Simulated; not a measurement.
**MnS (F-43m, No. 216, 2 atoms in the cell; start mp-1783; metastable phase)**

Method: r²SCAN (PAW).

Settings: plane-wave cutoff 560 eV, 20×20×20 k mesh, Fermi–Dirac smearing 0.05 eV, spin-polarised start, scalar-relativistic PAW data made under PBE.

Cell (relaxed at this level):

Space group F-43m (No. 216); a = 5.651 Å, b = 5.651 Å, c = 5.651 Å, α = 90.00°, β = 90.00°, γ = 90.00°

```json
[
 {"atom": "Mn", "site": "4a", "symmetry": "-43m", "x": "0.0000", "y": "0.0000", "z": "0.0000"},
 {"atom": "S", "site": "4d", "symmetry": "-43m", "x": "0.7500", "y": "0.7500", "z": "0.7500"}
]
```
(The calculation used a cell of 2 atoms; values per cell refer to that cell.)

```
Quantity                                                 Result
-------------------------------------------  ------------------
band gap                                     0.75 eV (indirect)
smallest direct gap on the k points sampled             1.23 eV
```

Note: the run is ferromagnetic (one Mn in the cell, 5 μB per cell). This order was assumed, not searched for or taken from measurement. Zincblende MnS orders antiferromagnetically, so these gaps are not those of its magnetic ground state.

The computed numbers hold no vibrational or temperature effects.

A start named mp-… is a Materials Project structure, which need not be a measured phase.

The program is a code for electronic structure.
